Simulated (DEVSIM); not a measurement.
Structure: illuminated In0.49Ga0.51P p-on-n cell, one wavelength, at 400 K.

```csv
layer (left to right),material,thickness (μm),Nd (cm⁻³),Na (cm⁻³),τn (s),τp (s),absorption coefficient (cm⁻¹)
1,In0.49Ga0.51P,0.750,-,1.7e18,2.5e-9,2.3e-8,7800
2,In0.49Ga0.51P,0.650,4.3e15,-,3.7e-8,3.7e-8,7800
```

Left contact: ohmic, minority electron recombination velocity 2000 cm/s. Right contact: ohmic, minority hole recombination velocity 2e5 cm/s. Voltage is applied to the left contact. Recombination: SRH at mid-gap, radiative, Auger. Light enters at the left, 2.3e16 photons cm⁻² s⁻¹, one pass, no reflection. Mobility is μmin + (μ − μmin)/(1 + (N/Nref)^α).

Constants are typed, rounded textbook-type inputs, not results; the design itself was drawn at random and stands for no fabricated device. Values at 300 K; Nc and Nv go as T^1.5, mobilities as T to minus their exponent, the gap by Varshni's rule with the affinity fixed.

```csv
parameter,In0.49Ga0.51P
gap (eV),1.89
affinity (eV),4
permittivity,11.8
Nc (cm⁻³),9e17
Nv (cm⁻³),1.3e19
μn (cm²/Vs),1500
μp (cm²/Vs),80
"μn,min",400
"μp,min",15
"Nref,n",2e16
"Nref,p",1.5e17
αn,0.7
αp,0.8
T exponent of μn,1.66
T exponent of μp,2
B (cm³/s),1e-10
Cn (cm⁶/s),3e-30
Cp (cm⁶/s),3e-30
Varshni α (eV/K),0.0005
Varshni β (K),250
```

Model (solved in DEVSIM): 1D drift-diffusion, Boltzmann statistics, complete ionisation; no tunnelling, impact ionisation, image-force lowering or self-heating.

Base results: fill factor 0.79; share of generated pairs collected at short circuit 0.940; largest power (mW/cm²) 1.86; short-circuit current (mA/cm²) 2.30.

Q: What follows from this one change: thickness of layer 1 0.75 → 3.8 μm?

A: fill factor 0.79 → 0.81; share of generated pairs collected at short circuit 0.940 → 0.281; largest power 1.86 → 0.804 mW/cm²; short-circuit current 2.30 → 1.00 mA/cm².

Q: What follows from this one change: photon flux 2.3e+16 → 2.3e+15 cm^-2 s^-1?

A: fill factor 0.79 → 0.76; share of generated pairs collected at short circuit little changed (0.940); largest power 1.86 → 0.162 mW/cm²; short-circuit current 2.30 → 0.230 mA/cm².

Q: What follows from this one change: thickness of layer 2 0.65 → 0.13 μm?

A: fill factor 0.79 → 0.84; share of generated pairs collected at short circuit 0.940 → 0.931; largest power 1.86 → 1.40 mW/cm²; short-circuit current 2.30 → 1.70 mA/cm².

Q: What follows from this one change: constant mobility in place of the doping-dependent one?

A: fill factor little changed (0.79); share of generated pairs collected at short circuit 0.940 → 0.967; largest power 1.86 → 1.92 mW/cm²; short-circuit current 2.30 → 2.37 mA/cm².
